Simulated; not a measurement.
**Effective masses and thermopower of AlAs under load (space group R3m)**

Given:

```
CELL_PARAMETERS angstrom
     -0.01617     2.82606     2.82606
      2.82606    -0.01617     2.82606
      2.82606     2.82606    -0.01617
ATOMIC_POSITIONS crystal
  Al 0.00042 0.00042 0.00042
  As 0.74958 0.74958 0.74958
```

These are r2SCAN with spin-orbit coupling, rigid bands (plane waves, PAW) values and carry that method's errors. Condition of this run: uniaxial stress along [111] of 1 GPa (compression positive) (the target of the relaxation). Geometry: cell and atoms relaxed with r2SCAN, then loaded as said.

```
Item                                                                                                                                                          Result
---------------------------------------------------------------------------------------------------------------------------------------  ---------------------------
band gap                                                                                                                                                     1.68 eV
electron conductivity mass (300 K, dilute)                                                                                                                   0.33 mₑ
hole conductivity mass (300 K, dilute)                                                                                                                       0.53 mₑ
effective density of states N_c (300 K)                                                                                                                  1.7e19 cm⁻³
effective density of states N_v (300 K)                                                                                                                  1.2e19 cm⁻³
density-of-states mass, electrons                                                                                                                            0.77 mₑ
density-of-states mass, holes                                                                                                                                0.63 mₑ
Seebeck coefficient, n-type 1e19 cm⁻³, 300 K                                                                                                               -264 μV/K
best n-type power factor at 300 K for τ = 10 fs (best axis; densities from 1e16 to 1e21 cm⁻³ tried, whether or not they can be reached)  8.1 μW/(cm·K²) at 1e20 cm⁻³
Seebeck coefficient, p-type 1e19 cm⁻³, 300 K                                                                                                                287 μV/K
```

Rigid bands; masses and Seebeck coefficients take one relaxation time τ for all states and one kind of carrier; polarons and phonon drag are left out.
